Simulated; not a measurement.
**A self-consistent single point of MnS (Fm-3m, 2 atoms in the cell) with the unnamed code**

Method of the run: LDA (PW92), PAW files made with PBE (plane waves; the unnamed code).

The input file:

Unnamed-code input:
```yaml
crystal:
  lattice:
    - [0.000000, 2.497516, 2.497516]
    - [2.497516, 0.000000, 2.497516]
    - [2.497516, 2.497516, 0.000000]
  atoms:
    - { symbol: S, position: [0.000000, 0.000000, 0.000000] }
    - { symbol: Mn, position: [0.500000, 0.500000, 0.500000], spin: 4.0 }
basis:
  ecutwfc: 420.0
kpoints:
  mp_grid: { grid: [11, 11, 11] }
hamiltonian:
  xc: lda
  pseudopotentials: { paw: { folder: ./paw }, kind: paw }
magnetization:
  spin_polarized: true
scf:
  occupations: { method: gaussian, width: 0.272 }
output:
  forces: true
  eigenvalues: true
  stress: true
```

The program printed (abridged):

```
WARN dft: RAYON_NUM_THREADS=1 ignored (pool sized by the plan → 1); use --threads N
Pseudopotentials: kind: paw
Pseudopotential: S, paw, valence charge 6
Pseudopotential: Mn, paw, valence charge 15
Crystal: 2 atoms, lattice volume = 31.157 Å³
Basis set: ecut = 420 eV, 609 PW (Γ)
Bands: 17, of which v1, the nominal top of the filled ones, is band 11 counted from 1 (10 counted from 0)
Symmetry: 48 space group operations
Space group: Fm-3m (ITA 225), of the structure as read, at distance tolerance 3.1e-5 Å
Magnetic group: BNS 225.116 (UNI 1618), of the structure as read, at distance tolerance 3.1e-5 Å
k-points: 56 of 1331
PAW frozen core: S, regenerated for the run's functional, and the local potential with it
PAW frozen core: Mn, regenerated for the run's functional, and the local potential with it
Initial density: superposition of atomic densities (chi_scale 0.1, normalization cell, long waves kept (reshape's long-wave potential 0.00 eV rms))
Starting moments: Σ|m| = 4 μB on 1 of 2 sites
Initial wavefunctions: pseudopotential atomic-orbital guess
Eigensolver: davidson
Functional: x = slater, c = lda
SCF iter   1: F=—  HF=-4710.860312 eV  |F-HF|=—  |Δ(HF+E_count)|=         —  Δρ=5.89e-2 (↑5.89e-2 ↓2.41e-2)  dr2=1.94e0  dr2_m=1.05e-1  M=4.120 μB ∫|m|=4.120 μB  β_m=0.30  ethr=3.10e-3  ⟨swp⟩=5.8  Hψ=9843  notcnv=0
Mixer restart at iter 1: flushing history
all-band conjugate gradients solve this SCF's bands
preconditioner: auto → Kerker (q_TF=auto, 2.555 Å⁻¹)
spin=Collinear: Kerker preconditioning applied to the charge; magnetization (m = ρ↑ − ρ↓) channel mixes plain (no charge-response kernel on spin).
SCF iter   2: F=—  HF=-4711.203234 eV  |F-HF|=—  |Δ(HF+E_count)|=   3.43e-1  Δρ=2.70e-2 (↑2.70e-2 ↓1.59e-2)  dr2=6.27e-1  dr2_m=1.47e-2  M=4.087 μB ∫|m|=4.087 μB  β_m=0.44  ethr=3.10e-3  ⟨swp⟩=2.2  Hψ=3922  notcnv=0  defer=51
SCF iter   3: F=—  HF=-4711.415862 eV  |F-HF|=—  |Δ(HF+E_count)|=   2.13e-1  Δρ=9.30e-3 (↑7.40e-3 ↓9.30e-3)  dr2=1.24e-1  dr2_m=1.03e-3  M=4.063 μB ∫|m|=4.064 μB  β_m=0.62  ethr=2.99e-3  ⟨swp⟩=2.1  Hψ=2802  notcnv=0  defer=53
SCF iter   4: F=—  HF=-4711.386832 eV  |F-HF|=—  |Δ(HF+E_count)|=   2.90e-2  Δρ=6.78e-3 (↑6.78e-3 ↓3.65e-3)  dr2=1.86e-2  dr2_m=8.62e-4  M=4.073 μB ∫|m|=4.074 μB  β_m=0.81  ethr=5.89e-4  ⟨swp⟩=2.1  Hψ=3282  notcnv=0  defer=52
SCF iter   5: F=—  HF=-4711.402999 eV  |F-HF|=—  |Δ(HF+E_count)|=   1.62e-2  Δρ=1.13e-3 (↑8.60e-4 ↓1.13e-3)  dr2=8.29e-4  dr2_m=5.13e-5  M=4.092 μB ∫|m|=4.092 μB  β_m=0.91  ethr=8.87e-5  ⟨swp⟩=2.5  Hψ=3150  notcnv=0  defer=52
SCF iter   6: F=—  HF=-4711.403478 eV  |F-HF|=—  |Δ(HF+E_count)|=   4.79e-4  Δρ=2.73e-4 (↑2.73e-4 ↓2.03e-4)  dr2=4.48e-5  dr2_m=5.44e-6  M=4.094 μB ∫|m|=4.095 μB  β_m=0.95  ethr=3.95e-6  ⟨swp⟩=2.2  Hψ=2960  notcnv=0  defer=52
SCF iter   7: F=—  HF=-4711.403488 eV  |F-HF|=—  |Δ(HF+E_count)|=   1.07e-5  Δρ=8.55e-5 (↑4.70e-5 ↓8.55e-5)  dr2=6.21e-6  dr2_m=2.48e-7  M=4.094 μB ∫|m|=4.095 μB  β_m=0.98  ethr=2.13e-7  ⟨swp⟩=2.4  Hψ=2709  notcnv=0  defer=52
SCF iter   8: F=—  HF=-4711.403488 eV  |F-HF|=—  |Δ(HF+E_count)|=   1.30e-7  Δρ=1.53e-5 (↑1.53e-5 ↓1.18e-5)  dr2=2.40e-8  dr2_m=4.60e-8  M=4.094 μB ∫|m|=4.095 μB  β_m=0.99  ethr=2.96e-8  ⟨swp⟩=1.6  Hψ=2211  notcnv=0  defer=52
SCF iter   9: F=-4711.403488 eV  HF=-4711.403488 eV  |F-HF|=2.87e-8  |Δ(HF+E_count)|=   4.40e-9  Δρ=6.87e-6 (↑3.35e-6 ↓6.87e-6)  dr2=3.34e-8  dr2_m=1.06e-9  M=4.094 μB ∫|m|=4.095 μB  ethr=1.14e-10  ⟨swp⟩=4.4  Hψ=7537  notcnv=0
SCF 1 converged in 9 iterations: F = -4711.403488 eV  dr2 = 3.34e-8
SCF converged after 9 iterations
Magnetization: 4.0944 μB (12.5472 up, 8.4528 down)
Absolute magnetization: 4.0949 μB (∫|ρ↑−ρ↓|, with the PAW one-centre terms)
Spin contamination: 0.0413 ħ² per cell (⟨S²⟩ above its minimum at these occupations)
Per-site moments (μB) at R_I (Å): [(0.1039831845668308, 1.03022535), (3.6596072217256954, 1.03022535)]
Free energy (F): -4711.403488 eV
Harris-Foulkes:  -4711.403488 eV  (|F-HF|=2.87e-8)
Internal energy: -4711.353745 eV  (E = F + TS)
E sigma→0 (E₀):  -4711.378616 eV
Entropy (-TS):   -0.049743 eV (-24.872 meV/atom)
Fermi energy:    11.828322 eV
--- Per-component energies (eV) ---
  E_band       = -263.299428
  E_kinetic    = 422.133537
  E_local      = -2568.075532  (includes V_loc(G=0)·N_el)
  E_nonlocal   = 505.714538
  E_hartree    = 981.982372
  E_xc         = -195.164343
  E_vxc        = -220.424045  (∫ρ·V_xc dr)
  E_paw        = -1850.902873  (= ΣΔE_a)
  E_vpaw       = -366.622834  (= ΣTr[D̂ρ^β])
  E_aug_tail   = 0.000083  (compensation charges beyond the density's cutoff)
  E_ewald      = -2007.578678
  E_core_change = 0.537151  (= ΣΔE_core)
  E_smearing   = -0.049743  (= −TS)
  E_closure    = 0.000000  (closes the sum)
  Σ components = -4711.403488   (vs F -4711.403488, Δ=0.00e0)
--- Forces (eV/Å), atoms counted from 1 ---
  atom   1  S     -0.00000000    -0.00000000    -0.00000000
  atom   2  Mn     0.00000000    -0.00000000    -0.00000000
  max |Σ_I F_I| component: 1.32e-28 eV/Å
--- Stress (GPa, compression-positive) ---
       -7.333777      -0.000000      -0.000000
       -0.000000      -7.333777      -0.000000
       -0.000000       0.000000      -7.333777
  P = ⅓ Tr σ = -7.3338 GPa (-73.338 kbar)
  The stress holds the Pulay correction. Without it, at fixed plane waves, as pw.x and ABINIT print it: P = -7.4583 GPa
--- Band table (eV; the first three rows and the last of 112) ---
  k-point 0 ↑: bands = ["-68.8755", "-37.9884", "-37.9884", "-37.9884", "-3.5646", "8.7048", "8.7048", "8.7048", "8.7890", "8.7890", "9.8638", "9.8638", "9.8638", "14.5662", "20.7200", "20.7200", "20.7200"]
  k-point 1 ↑: bands = ["-68.8754", "-37.9897", "-37.9886", "-37.9886", "-3.4634", "8.3389", "8.3677", "8.3677", "8.7704", "8.7704", "9.6564", "10.3291", "10.3291", "15.1076", "19.9485", "20.6935", "20.6935"]
  k-point 2 ↑: bands = ["-68.8752", "-37.9932", "-37.9891", "-37.9891", "-3.1723", "7.2495", "7.7613", "7.7613", "8.9131", "8.9131", "9.5467", "11.0995", "11.0995", "15.9772", "19.1889", "20.1764", "20.1764"]
  k-point 55 ↓: bands = ["-64.9649", "-34.1990", "-34.1981", "-34.1925", "-1.3414", "6.3450", "6.4124", "7.3552", "12.2723", "12.6301", "12.8882", "13.0919", "13.2304", "17.7590", "19.4692", "20.2282", "20.5276"]
```

The run converged in 9 iterations.

The starting cell was generated: these elements placed on a structure prototype, without a prior relaxation; it need not be a known phase or ordering of this composition. Its lattice was rescaled by a random factor within 2.5 % of one. With one magnetic atom in the cell only a parallel order is possible. With a pressure of about -7 GPa the cell is away from its equilibrium volume at this level. The unnamed code's pressure includes its estimate of the finite-basis (Pulay) stress.
